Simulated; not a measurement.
A free triangular strip chain of Ru atoms, off equilibrium:

```yaml
crystal:
  lattice:
    - [13.50000, 0.00000, 0.00000]
    - [0.00000, 11.00000, 0.00000]
    - [0.00000, 0.00000, 2.48400]
  atoms:
    - { symbol: Ru, position: [0.42333, 0.50000, 0.00000], spin: 1.0 }
    - { symbol: Ru, position: [0.57667, 0.50000, 0.50000], spin: 1.0 }
```

Calculation: PBE (plane waves to 420 eV, PAW). Mesh 1×1×122. Collinear spin, started with parallel moments. One-dimensional cell, images about 11 Å apart. A hypothetical model. No Hubbard term is applied. Fermi–Dirac width 0.02 eV.

Task: What forces act on the atoms (eV/Å, in the order given)?

Result: 
```
atom      Fx     Fy     Fz
----  ------  -----  -----
Ru1   -0.658  0.000  0.000
Ru2    0.658  0.000  0.000
```
